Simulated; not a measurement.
**PtS under a change: uniaxial strain ε_yy = −0.98 %**

The parent structure is PtS (space group P4_2/mmc, No. 131; a = 3.4750 Å, c = 6.0674 Å). Axes: x, y, z lie along a, b, c of the conventional cell.

It is then changed as follows: uniaxial strain ε_yy = −0.98 %, all other strain components held at zero; the atoms relax in the strained cell.

Computed with PBEsol/PAW, no spin-orbit coupling. Γ-centred 10×10×6 mesh, Fermi–Dirac width 0.05 eV.

The volume per atom drops by 0.18 Å³ to 18.14 Å³ and the space group goes from P4_2/mmc (No. 131) to Pmmm (No. 47). The shortest interatomic distance decreases by 0.0086 Å (2.306 Å → 2.298 Å) and the energy grows by 1.2 meV/atom. The pressure (mean of the normal stresses, compression positive) goes from zero to 1.39 GPa and the band gap remains 0.52 eV. The gap character comes out as direct at S and the electron mass becomes 1.4 mₑ along x, 1.5 mₑ along y, 0.81 mₑ along z (at M) (base: 0.82 mₑ along c, 1.4 mₑ across (at M)). The stress (xx, yy, zz, yz, xz, xy; compression positive) amounts to (0.67, 2.10, 1.42, 0.00, 0.00, 0.00) GPa.

Final structure:

```
CELL_PARAMETERS angstrom
      3.47500     0.00000     0.00000
      0.00000     3.44095     0.00000
      0.00000     0.00000     6.06745
ATOMIC_POSITIONS crystal
  Pt 0.50000 0.00000 0.50000
  Pt 0.00000 0.50000 0.00000
  S  0.00000 0.00000 0.74896
  S  0.00000 0.00000 0.25104
```

Spin-orbit coupling, missing from the scalar runs, can matter with Pt. Effective masses come from finite differences of ±0.01 Å⁻¹. No phonon test of stability was made. k-point labels follow each cell's own Brillouin zone.
